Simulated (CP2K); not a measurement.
Band structure of HfS2 (P-3m1, 3 atoms in the cell).

```yaml
crystal:
  lattice:
    - [3.61709, 0.00000, 0.00000]
    - [-1.80855, 3.13250, 0.00000]
    - [0.00000, 0.00000, 6.01802]
  atoms:
    - { symbol: Hf, position: [0.00000, 0.00000, 0.00000] }
    - { symbol: S, position: [0.66667, 0.33333, 0.76395] }
    - { symbol: S, position: [0.33333, 0.66667, 0.23605] }
```

Method of the run: CP2K with PBE, GPW, DZVP-MOLOPT-SR-GTH basis, GTH-PBE potentials (GTH_POTENTIALS).

Settings: CUTOFF = 500 Ry; REL_CUTOFF = 50 Ry; KPOINTS/SCHEME = MONKHORST-PACK 7 7 4; GAMMA_CENTERED = T; XC_FUNCTIONAL = PBE; Hf/BASIS_SET = DZVP-MOLOPT-SR-GTH; Hf/POTENTIAL = GTH-PBE-q12; S/BASIS_SET = DZVP-MOLOPT-SR-GTH; S/POTENTIAL = GTH-PBE-q6; METHOD = GPW; EPS_DEFAULT = 1e-10; EXTRAPOLATION = USE_GUESS; NGRIDS = 5; SCF_GUESS = ATOMIC.

The starting cell comes from a database of computed structures (which also holds hypothetical and non-ambient phases and stackings), without a prior relaxation at this level. Its lattice was rescaled by a random factor within 2.5 % of one. Spin-orbit coupling is off. Values carry the incompleteness of an atom-centred basis.

Q: Predict the gap along the standard path and the places of the band edges.

A: The gap along the path is 1.28 eV, from a point between Γ and M to L; the smallest direct gap on it is 2.06 eV.

Levels in eV from the top of the valence band on the SCF mesh, bands 9 to 13:
| point | 9 | 10 | 11 | 12 | 13 |
|---|---|---|---|---|---|
| Γ | -2.89 | -0.07 | -0.07 | -0.07 | 2.03 |
| M | -2.54 | -2.44 | -1.76 | -1.26 | 1.41 |
| K | -3.58 | -2.06 | -2.06 | -1.62 | 2.74 |
| A | -2.87 | -1.65 | -0.16 | -0.16 | 2.01 |
| L | -2.65 | -2.32 | -1.08 | -0.88 | 1.29 |
| H | -3.73 | -2.02 | -1.79 | -1.79 | 2.87 |

Higher empty bands are left out: an atom-centred basis made for the valence describes them poorly.
